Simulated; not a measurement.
Base system: TiO2 in the rutile structure (space group P4_2/mnm, No. 136; a = 4.5912 Å, c = 2.9391 Å). Axes: x, y, z lie along a, b, c of the conventional cell.

The change: strain tensor (xx, yy, zz, yz, xz, xy) = (+1.78, −2.21, −0.33, −0.96, +0.26, −1.23) %; the atoms relax in the strained cell.

Levels (PAW): PBEsol (420 eV, no spin-orbit coupling); r2SCAN (500 eV, no SOC); HSE06 (420 eV, no spin-orbit coupling); PBEsol+SOC (420 eV, noncollinear with spin-orbit coupling).

One geometry, relaxed with PBEsol, under each level:

Notes on the quantities. band gap:  (uncertain: the band edge found is a saddle point, so the true gap may be slightly smaller).

The valence-band top lists the three highest levels at Γ (Kramers pairs under SOC), from the VBM.

| level | band gap | lowest conduction level above the VBM at special points | valence-band top at Γ | pressure |
|---|---|---|---|---|
| PBEsol | 1.91 eV | V 1.91 eV; T 1.92 eV; Γ 1.96 eV; U 2.01 eV | 0.00, -0.29, -0.46 eV | 17.9 kbar |
| r2SCAN | 2.29 eV | V 2.30 eV; T 2.29 eV; Γ 2.33 eV; U 2.40 eV | – | 39.1 kbar |
| HSE06 | 3.43 eV | V 3.45 eV; T 3.43 eV; Γ 3.49 eV | – | – |
| PBEsol+SOC | 1.91 eV | V 1.91 eV; T 1.92 eV; Γ 1.96 eV; U 2.01 eV | 0.00, -0.29, -0.46 eV | 17.9 kbar |

The other levels were not relaxed again; they use the same geometry. HSE06 gaps are upper bounds (no full band path). The spin-orbit shifts are approximate. No symmetry-breaking start was tried, so stability is untested. No spin polarisation for TiO2. k-point labels follow each cell's own Brillouin zone.
